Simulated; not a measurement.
**CsPbBr3, response to strain**

The reference is CsPbBr₃ in the cubic perovskite structure (space group Pm-3m, No. 221; a = 6.0028 Å). Axes: x, y, z lie along the cube axes.

Strains are applied to the cell and any free atomic positions relax.

All numbers come from PBE (PAW, scalar-relativistic without spin-orbit coupling).

```
uniaxial strain ε_zz (%)  band gap (eV)
------------------------  -------------
-3                                 1.59
-2.4                                  ?
-1.8                               1.68
-1.2                               1.71
-0.6                               1.75
0                                  1.78
```

Problem. Fit E_g = E₀ + Dε (ε in %) to the rows shown and predict the withheld row.

Solution. Least squares on the printed values gives E₀ = 1.79 eV, D = 63.3 meV per % of strain (largest residual 0.01 eV); this predicts 1.63 eV, and the run gives 1.64 eV, in agreement.

Spin-orbit coupling, missing from the scalar runs, can matter with Pb. Stability against distortions was not tested. Many cubic perovskites are stable only at high temperature; tilts and polar distortions were not tested. This is not the structure that CsPbBr3 has at room temperature and ambient pressure.
